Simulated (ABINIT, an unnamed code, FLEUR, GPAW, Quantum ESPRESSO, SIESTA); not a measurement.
**MnCuO2 (C2/m, 4 atoms in the cell) computed with different codes at matched settings**

Self-consistent single point.

```xyz
4
Lattice="2.7876 -1.4464 0.0000 2.7876 1.4464 0.0000 -1.4182 0.0000 5.7008" Properties=species:S:1:pos:R:3 pbc="T T T"
Mn     0.0000     0.0000     0.0000
Cu     2.0785     0.0000     2.8504
O      2.1545     0.0000     4.6748
O      2.0025     0.0000     1.0260
```
Moments meant for the start (each program seeds them in its own way; μB, in the order of the atoms Mn Cu O O): 4.0 0.0 0.0 0.0.

All programs got the same cell, k-point mesh and kind of occupations, and the same starting moments (in the unnamed code's words: kpoints.mp_grid.grid = 7 7 3; magnetization.spin_polarized = true; scf.occupations.method = gaussian; scf.occupations.width = 0.136 eV); potentials, basis and cutoffs are each program's usual ones.

```tsv
code	model	pressure (GPa)	largest force (eV/Å)	size of the net moment (μB/atom)	k-points	cutoff
FLEUR	PBEsol, all-electron FLAPW (FLEUR), scalar-relativistic valence	–	0.262	1.00	44	Kmax 4.7 1/bohr
GPAW	PBEsol, GPAW PAW datasets PBEsol (made by gpaw-setup)	–	0.165	1.00	44	900 eV
unnamed code	PBEsol, PAW files made with PBE	-3.28	0.076	1.00	44	default
SIESTA	GGA PBEsol, numerical atomic orbitals DZP, PseudoDojo PBEsol standard norm-conserving potentials (rewritten from UPF to PSML)	-1.24	0.271	1.00	74	grid 350 Ry
ABINIT	PBEsol, PAW (JTH v2.0 PBE PAW, files made for PBE)	-2.60	0.053	1.00	44	30 Ha
Quantum ESPRESSO	PBEsol, GBRV 1.5 ultrasoft (PBESOL) pseudopotentials	-2.88	0.091	1.00	44	50 Ry
```

A dash marks a value that a program does not give, or that is left out as unsure.

The spread over the programs that give each value: pressure within 2.04 GPa; largest force within 0.218 eV/Å; size of the net moment within 0.00 μB/atom.

The starting cell comes from a database of computed structures (which also holds hypothetical and non-ambient phases and stackings), without a prior relaxation at this level. On the unnamed code's run: With one magnetic atom in the cell only a parallel order is possible. Without a gap this mesh is coarse (it stands for a supercell whose shortest vector is 18 Å).

Task: Why do the programs differ, and what cannot be compared?

Result: Differences of this kind can come from the potentials, where these differ, and from what each basis and cutoff leave unconverged. The valence holds different numbers of electrons (FLEUR 38, GPAW 38, the unnamed code 46, SIESTA 46, ABINIT 46, Quantum ESPRESSO 46). The zero of total energies and Fermi levels follows the potentials and each program's conventions, so they are not compared here. SIESTA uses small atom-centred bases, whose incompleteness enters pressures, forces and empty levels differently from a plane-wave cutoff. FLEUR treats all electrons, but the usual bases taken here (sphere radii, linearisation, local orbitals, empty states) were not tested for convergence, so the values are no reference for the others. The unnamed code's pressure is given at a fixed set of plane waves, as the other plane-wave codes print theirs; with its correction for the finite basis it is -2.78 GPa (the shift of 0.50 GPa shows how far the cutoff is from converged). The pressure of GPAW is left out: its cutoff lies under the one at which its stress was checked. Site moments depend on each program's spheres or projections; the total moment of the cell does not. The programs reduce the same mesh by symmetry to different extents, which changes the work and not the result. In the pressure, SIESTA (by 1.64) lies more than 1 GPa from the median of the plane-wave programs. In the force vectors, FLEUR (by 0.190), GPAW (by 0.123) and SIESTA (by 0.256) lie more than 0.08 eV/Å from the median of the plane-wave programs.

The shared mesh is coarse (it stands for a supercell whose shortest vector is 18 Å), so the values are not converged in it.

Keys are those of the unnamed code.
